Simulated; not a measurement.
Seebeck coefficient (μV/K, mean over directions) of n-type AlAs (F-43m) against carrier density, PBEsol with spin-orbit coupling, rigid bands. Computed gap 1.25 eV; densities at which minority carriers matter at this gap, or further valleys turn the trend, are left out. Conductivity mass 0.33 mₑ (harmonic mean over directions), N_c = 1.7e19 cm⁻³ at 300 K.

```json
[
 {"electron density": "1e16 cm⁻³", "300 K": "-853", "500 K": "-921"},
 {"electron density": "1e17 cm⁻³", "300 K": "-655", "500 K": "-723"},
 {"electron density": "1e18 cm⁻³", "300 K": "…", "500 K": "-524"},
 {"electron density": "3e18 cm⁻³", "300 K": "-363", "500 K": "…"},
 {"electron density": "1e19 cm⁻³", "300 K": "-263", "500 K": "-328"},
 {"electron density": "3e19 cm⁻³", "300 K": "-177", "500 K": "-238"},
 {"electron density": "1e20 cm⁻³", "300 K": "…", "500 K": "-149"},
 {"electron density": "3e20 cm⁻³", "300 K": "-53", "500 K": "-86"},
 {"electron density": "1e21 cm⁻³", "300 K": "-29", "500 K": "-48"}
]
```

### Question
What belongs in the gaps?

### Answer

- 1e18 cm⁻³, 300 K: -457
- 3e18 cm⁻³, 500 K: -430
- 1e20 cm⁻³, 300 K: -99

Rigid bands with a gap fixed in temperature, one relaxation time for all states, no polarons or phonon drag, and whether or not such doping can be reached.
